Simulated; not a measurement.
Here is the system:

```
LiF
1.0
    2.81669     0.00000     0.00000
    1.40834     2.43932     0.00000
    1.40834    -0.81311     2.36649
Li F
1 1
Direct
  0.00000   0.00000   0.00000
  0.00000   0.50000   0.50000
```

No spin polarisation.

The values are results of plane-wave PAW DFT at the PBE level (unnamed code 420 eV), no spin-orbit coupling, not measurements. k-mesh 14×14×14 (Γ-centred); smearing 0.05 eV (Fermi–Dirac).

Predict the band gap and electron mass.


```json
{
  "band_gap": "9.07 eV",
  "electron_mass": "0.88 mₑ (at Γ)"
}
```

The cells carry an imposed strain or load. Masses are band curvatures over ±0.01 Å⁻¹ around the edge. No phonon test of stability was made. The cell was made from LiF in the rock salt structure (space group Fm-3m, No. 225) by this change: biaxial strain −2.08 %, plane normal [111], relaxed out of plane.
